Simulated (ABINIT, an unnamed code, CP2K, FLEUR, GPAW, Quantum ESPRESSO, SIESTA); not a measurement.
**One structure in several programs: SiS₂ (Ibam, 6 atoms in the cell)**

Self-consistent single point.

```
CELL_PARAMETERS angstrom
     -2.94023     5.02241     2.83761
      2.94023    -5.02241     2.83761
      2.94023     5.02241    -2.83761
ATOMIC_POSITIONS crystal
  Si 0.75000 0.75000 0.00000
  Si 0.25000 0.25000 0.00000
  S  0.88475 0.79856 0.68331
  S  0.11525 0.20144 0.31669
  S  0.61525 0.29856 0.91381
  S  0.38475 0.70144 0.08619
```

All programs got the same cell, k-point mesh and kind of occupations (in the unnamed code's words: kpoints.mp_grid.grid = 6 6 6; scf.occupations.method = fermi_dirac; scf.occupations.width = 0.02 eV); potentials, basis and cutoffs are each program's usual ones.

```tsv
code	model	pressure (GPa)	largest force (eV/Å)	gap on the mesh (eV)	k-points	cutoff
SIESTA	GGA PBE, numerical atomic orbitals DZP, PseudoDojo PBE standard norm-conserving potentials (rewritten from UPF to PSML)	-1.35	0.285	2.818	132	grid 400 Ry
unnamed code	PBE, default PAW files	-2.13	0.674	2.801	46	420 eV
FLEUR	PBE, all-electron FLAPW (FLEUR), scalar-relativistic valence	–	0.655	2.805	46	Kmax 4.2 1/bohr
ABINIT	PBE, norm-conserving pseudopotentials (PseudoDojo nc-sr-05 PBE standard)	-2.10	0.667	2.794	46	56 Ry
Quantum ESPRESSO	PBE, PseudoDojo standard norm-conserving (PBE) pseudopotentials	-2.10	0.667	2.794	46	60 Ry
CP2K	PBE, GPW, DZVP-MOLOPT-SR-GTH basis, GTH-PBE potentials (GTH_POTENTIALS)	-2.56	0.764	2.740	216	grid 400 Ry
GPAW	PBE, GPAW PAW datasets PBE (gpaw-data 1.0.1)	-1.87	0.596	2.799	46	600 eV
```

A dash marks a value that a program does not give, or that is left out as unsure.

Gaps are read on the mesh.

The spread over the programs that give each value: pressure within 1.21 GPa; largest force within 0.479 eV/Å; gap on the mesh within 0.078 eV.

The starting cell comes from a database of computed structures (which also holds hypothetical and non-ambient phases and stackings), without a prior relaxation at this level. Its lattice was rescaled by a random factor within 2.5 % of one.

### Question
Why do the programs differ, and what cannot be compared?

### Answer
Differences of this kind can come from the potentials, where these differ, and from what each basis and cutoff leave unconverged. The zero of total energies and Fermi levels follows the potentials and each program's conventions, so they are not compared here. SIESTA and CP2K use small atom-centred bases, whose incompleteness enters pressures, forces and empty levels differently from a plane-wave cutoff. FLEUR treats all electrons, but the usual bases taken here (sphere radii, linearisation, local orbitals, empty states) were not tested for convergence, so the values are no reference for the others. The unnamed code's pressure is given at a fixed set of plane waves, as the other plane-wave codes print theirs. The programs reduce the same mesh by symmetry to different extents, which changes the work and not the result. In the largest force, SIESTA (0.285 eV/Å) lies below and CP2K (0.764 eV/Å) above all the plane-wave programs (0.596 to 0.674 eV/Å).

The unnamed code is an electronic-structure program.

Keys are those of the unnamed code.
